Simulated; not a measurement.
MoP with two functionals, P → N

Consider MoP (space group P-6m2, No. 187; a = 3.241 Å, c = 3.195 Å).

(Cell as relaxed with PBE.)

Levels (PAW): PBE (420 eV, no spin-orbit coupling); PBEsol (420 eV, no spin-orbit coupling).

Each level relaxes its own structure.

```csv
base,PBE,PBEsol
volume per atom,14.53 Å³,14.13 Å³
lattice parameter a,3.241 Å,3.206 Å
band gap,zero,zero
```

One thing is altered: N takes the place of P on all its sites; the structure is relaxed again.

```tsv
quantity	PBE	PBEsol
shortest interatomic distance	2.186 Å	…
c/a ratio	0.992	…
```

What does PBEsol give?


- shortest interatomic distance, PBEsol: 2.166 Å
- c/a ratio, PBEsol: 0.993

PBE's shortest interatomic distance lies 0.020 Å above PBEsol's (0.9 %). Neither level is exact; PBEsol is the comparison here, not a measurement.

Whether these cells are dynamically stable was not tested. For MoN in this form, whether it has been made was not checked. The final runs are not spin-polarised. An odd electron count without spin: MoN and MoP.
